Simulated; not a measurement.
Consider interstitial O in TiO2 (Pbcn), charge state -2. All values below come from PBE, PAW (plane waves to 420 eV).

Settings: 96 host sites, the relaxed PBE lattice, the Γ point alone, smearing 0.01 eV, spin-restricted, no image-charge correction. Static, classical nuclei. The charge state is imposed; whether it is stable for some Fermi level was not computed. Sites that were not tried may lie lower.

Barriers: single points on a 2×2×2 k-point mesh shifted by half a step at the bands' geometries (they differ from the bands' own by up to 0.05 eV, and are uncertain by about as much).

Relaxed starting cell (atoms counted from 1):

```yaml
crystal:
  lattice:
    - [9.15828, 0.00000, 0.00000]
    - [0.00000, 11.14777, 0.00000]
    - [0.00000, 0.00000, 9.84642]
  atoms:
    - { symbol: Ti, position: [0.24911, 0.34163, 0.37036] }
    - { symbol: Ti, position: [0.28397, 0.34036, 0.88163] }
    - { symbol: Ti, position: [0.24535, 0.83664, 0.37870] }
    - { symbol: Ti, position: [0.25341, 0.83719, 0.87279] }
    - { symbol: Ti, position: [0.75537, 0.34090, 0.37401] }
    - { symbol: Ti, position: [0.72949, 0.35088, 0.88179] }
    - { symbol: Ti, position: [0.74988, 0.83322, 0.36790] }
    - { symbol: Ti, position: [0.74440, 0.83851, 0.87845] }
    - { symbol: Ti, position: [0.24950, 0.15954, 0.12346] }
    - { symbol: Ti, position: [0.24564, 0.16364, 0.62622] }
    - { symbol: Ti, position: [0.24614, 0.66263, 0.12506] }
    - { symbol: Ti, position: [0.25664, 0.65955, 0.63295] }
    - { symbol: Ti, position: [0.74883, 0.16171, 0.12569] }
    - { symbol: Ti, position: [0.75315, 0.16504, 0.62672] }
    - { symbol: Ti, position: [0.74291, 0.64785, 0.10644] }
    - { symbol: Ti, position: [0.75241, 0.66116, 0.62576] }
    - { symbol: Ti, position: [0.00607, 0.40999, 0.11526] }
    - { symbol: Ti, position: [0.00536, 0.40855, 0.63169] }
    - { symbol: Ti, position: [0.99916, 0.91007, 0.12186] }
    - { symbol: Ti, position: [0.99507, 0.91011, 0.62784] }
    - { symbol: Ti, position: [0.50971, 0.41845, 0.12029] }
    - { symbol: Ti, position: [0.49763, 0.41122, 0.61567] }
    - { symbol: Ti, position: [0.49603, 0.91137, 0.12923] }
    - { symbol: Ti, position: [0.50268, 0.91171, 0.62118] }
    - { symbol: Ti, position: [0.99975, 0.08738, 0.37457] }
    - { symbol: Ti, position: [0.99863, 0.09127, 0.87536] }
    - { symbol: Ti, position: [0.99798, 0.59038, 0.37458] }
    - { symbol: Ti, position: [0.00246, 0.58716, 0.87282] }
    - { symbol: Ti, position: [0.49864, 0.09056, 0.37824] }
    - { symbol: Ti, position: [0.50383, 0.08473, 0.87447] }
    - { symbol: Ti, position: [0.49771, 0.59363, 0.37485] }
    - { symbol: Ti, position: [0.50432, 0.56694, 0.87750] }
    - { symbol: O, position: [0.34716, 0.30428, 0.06391] }
    - { symbol: O, position: [0.36413, 0.30808, 0.53744] }
    - { symbol: O, position: [0.36319, 0.81239, 0.04152] }
    - { symbol: O, position: [0.36369, 0.80924, 0.54079] }
    - { symbol: O, position: [0.86052, 0.31313, 0.03732] }
    - { symbol: O, position: [0.86467, 0.31041, 0.54012] }
    - { symbol: O, position: [0.86222, 0.80762, 0.03999] }
    - { symbol: O, position: [0.86454, 0.80885, 0.54006] }
    - { symbol: O, position: [0.13223, 0.18792, 0.46328] }
    - { symbol: O, position: [0.13454, 0.18806, 0.96111] }
    - { symbol: O, position: [0.13512, 0.69042, 0.45928] }
    - { symbol: O, position: [0.14019, 0.69055, 0.95770] }
    - { symbol: O, position: [0.63455, 0.19057, 0.45987] }
    - { symbol: O, position: [0.63826, 0.18919, 0.95766] }
    - { symbol: O, position: [0.63423, 0.69139, 0.46260] }
    - { symbol: O, position: [0.62900, 0.70311, 0.95493] }
    - { symbol: O, position: [0.38518, 0.44022, 0.28967] }
    - { symbol: O, position: [0.36058, 0.45942, 0.76110] }
    - { symbol: O, position: [0.38299, 0.93941, 0.29138] }
    - { symbol: O, position: [0.38673, 0.94172, 0.79054] }
    - { symbol: O, position: [0.88494, 0.44055, 0.28890] }
    - { symbol: O, position: [0.88216, 0.43987, 0.79509] }
    - { symbol: O, position: [0.88313, 0.93863, 0.29063] }
    - { symbol: O, position: [0.88563, 0.94024, 0.79064] }
    - { symbol: O, position: [0.10968, 0.05778, 0.21207] }
    - { symbol: O, position: [0.11485, 0.06042, 0.71090] }
    - { symbol: O, position: [0.12032, 0.55878, 0.21365] }
    - { symbol: O, position: [0.10793, 0.56022, 0.70599] }
    - { symbol: O, position: [0.61313, 0.06125, 0.20990] }
    - { symbol: O, position: [0.61463, 0.06112, 0.70943] }
    - { symbol: O, position: [0.61077, 0.56131, 0.21830] }
    - { symbol: O, position: [0.61736, 0.55718, 0.71271] }
    - { symbol: O, position: [0.11343, 0.43855, 0.46241] }
    - { symbol: O, position: [0.12314, 0.43721, 0.95836] }
    - { symbol: O, position: [0.11228, 0.94004, 0.46033] }
    - { symbol: O, position: [0.11326, 0.93873, 0.96004] }
    - { symbol: O, position: [0.61389, 0.44103, 0.45752] }
    - { symbol: O, position: [0.67191, 0.49730, 0.99810] }
    - { symbol: O, position: [0.61340, 0.93855, 0.45781] }
    - { symbol: O, position: [0.61463, 0.94464, 0.96099] }
    - { symbol: O, position: [0.38561, 0.05881, 0.04071] }
    - { symbol: O, position: [0.38527, 0.06046, 0.54334] }
    - { symbol: O, position: [0.38542, 0.56221, 0.04138] }
    - { symbol: O, position: [0.38615, 0.56178, 0.53544] }
    - { symbol: O, position: [0.88449, 0.05987, 0.04114] }
    - { symbol: O, position: [0.88415, 0.05958, 0.54209] }
    - { symbol: O, position: [0.91177, 0.56601, 0.04593] }
    - { symbol: O, position: [0.88253, 0.56066, 0.53985] }
    - { symbol: O, position: [0.12603, 0.30792, 0.21560] }
    - { symbol: O, position: [0.13912, 0.30941, 0.71143] }
    - { symbol: O, position: [0.13273, 0.80909, 0.20951] }
    - { symbol: O, position: [0.13580, 0.80958, 0.70930] }
    - { symbol: O, position: [0.63561, 0.31151, 0.20621] }
    - { symbol: O, position: [0.63634, 0.31270, 0.70542] }
    - { symbol: O, position: [0.63253, 0.80776, 0.20842] }
    - { symbol: O, position: [0.63650, 0.81224, 0.70823] }
    - { symbol: O, position: [0.35989, 0.18766, 0.29530] }
    - { symbol: O, position: [0.36683, 0.19383, 0.79422] }
    - { symbol: O, position: [0.36313, 0.69323, 0.28925] }
    - { symbol: O, position: [0.36507, 0.69231, 0.79079] }
    - { symbol: O, position: [0.86206, 0.19043, 0.29069] }
    - { symbol: O, position: [0.86384, 0.19218, 0.79044] }
    - { symbol: O, position: [0.86064, 0.68690, 0.28852] }
    - { symbol: O, position: [0.86450, 0.68942, 0.79153] }
    - { symbol: O, position: [0.50759, 0.38426, 0.91980] }
```
Cell charge -2.

End state 1 differs by these moves (Å; atoms that move under 0.08 Å are left out):

```
atom  element     Δx     Δy     Δz
----  -------  -----  -----  -----
1          Ti  -0.05  -0.01   0.06
2          Ti  -0.14   0.12  -0.12
5          Ti  -0.05   0.01   0.06
6          Ti  -0.14  -0.12  -0.12
12         Ti  -0.01  -0.13   0.11
15         Ti  -0.01   0.13   0.11
17         Ti  -0.12  -0.02   0.04
18         Ti  -0.12   0.02   0.04
21         Ti  -0.08  -0.08   0.15
22         Ti  -0.08   0.08   0.15
30         Ti  -0.08   0.00   0.02
32         Ti  -0.09   0.00  -0.04
33          O   0.14   0.09  -0.18
34          O  -0.01   0.04   0.07
38          O   0.07  -0.03  -0.05
48          O   0.04  -0.12   0.05
50          O  -0.31   0.42  -0.08
60          O  -0.19   0.06  -0.01
70          O  -0.31  -0.42  -0.08
79          O  -0.19  -0.06  -0.01
81          O   0.07   0.03  -0.05
85          O  -0.01  -0.04   0.07
86          O   0.14  -0.09  -0.18
92          O   0.04   0.12   0.05
97          O  -0.15   0.00  -0.87
```

### Question
Predict the forward and backward barriers to end state 1 from PBE, PAW.

### Answer
forward 0.25 eV, backward 0.25 eV; at the saddle point atom 97 has neighbours 2 O at 2.19, 2 O at 2.39; Ti at 2.02, 2 Ti at 2.11, 2 Ti at 2.43 Å. The saddle point's order was not checked, and it lies on a symmetry element of the cell, where a band can be held.

End state 2 differs by these moves (Å; atoms that move under 0.08 Å are left out):

| atom | element | Δx | Δy | Δz |
|---|---|---|---|---|
| 1 | Ti | -0.02 | -0.08 | 0.08 |
| 2 | Ti | -0.30 | 0.00 | -0.07 |
| 6 | Ti | 0.14 | 0.04 | 0.02 |
| 11 | Ti | 0.00 | -0.04 | -0.09 |
| 17 | Ti | 0.00 | 0.03 | 0.13 |
| 18 | Ti | 0.01 | 0.05 | -0.08 |
| 21 | Ti | -0.19 | -0.14 | 0.13 |
| 28 | Ti | -0.31 | -0.06 | 0.07 |
| 32 | Ti | 0.23 | 0.12 | 0.08 |
| 33 | O | 0.02 | 0.01 | -0.15 |
| 48 | O | -0.14 | 0.14 | 0.08 |
| 50 | O | 0.16 | -0.20 | 0.21 |
| 54 | O | 0.13 | -0.03 | -0.09 |
| 59 | O | 0.10 | -0.03 | 0.09 |
| 63 | O | 0.04 | -0.05 | -0.15 |
| 64 | O | -0.05 | 0.06 | -0.07 |
| 66 | O | -0.08 | -0.01 | 0.04 |
| 70 | O | 0.65 | 0.47 | -0.59 |
| 79 | O | 0.17 | 0.06 | 0.26 |
| 96 | O | -0.01 | 0.09 | -0.07 |
| 97 | O | 0.54 | 0.29 | 0.35 |

### Question
Give the forward and backward barriers to end state 2 at the level PBE, PAW.

### Answer
forward 0.46 eV, backward 0.11 eV; at the saddle point atom 70 has neighbours O at 2.16, 2 O at 2.26, O at 2.54; Ti at 1.96, Ti at 1.96, Ti at 2.07 Å. The saddle point's order was not checked.
